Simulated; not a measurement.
The parent structure is MgTe in the wurtzite structure (space group P6_3mc, No. 186).

```xyz
4
Lattice="4.6085 0.0000 0.0000 -2.3042 3.9910 0.0000 0.0000 0.0000 7.5007" Properties=species:S:1:pos:R:3 pbc="T T T"
Mg     2.3042     1.3303     0.0061
Mg     0.0000     2.6607     3.7564
Te     2.3042     1.3303     4.6834
Te     0.0000     2.6607     0.9330
```

Cartesian axes are those of the cell as printed.

Calculations: PBE, PAW, 420 eV (without spin-orbit coupling).

Strains are applied to the cell and any free atomic positions relax.

One change was made to it. Results:

```csv
quantity,base,after
energy relative to the base (free energy F),0 meV/atom,+1.5 meV/atom
"pressure (mean of the normal stresses, compression positive)",0.0 kbar,-6.6 kbar
```

Task: What was done to the base?
(A) strain tensor (xx, yy, zz, yz, xz, xy) = (−0.57, −1.11, −0.88, +0.51, +0.46, +1.34) %
(B) isotropic strain +0.68 %
(C) uniaxial strain ε_zz = +2.55 %

Result: B, isotropic strain +0.68 %. For comparison, the energy relative to the base in the other runs: strain tensor (xx, yy, zz, yz, xz, xy) = (−0.57, −1.11, −0.88, +0.51, +0.46, +1.34) % gives +3.6 meV/atom; uniaxial strain ε_zz = +2.55 % gives +3.9 meV/atom.

Whether these cells are dynamically stable was not tested.
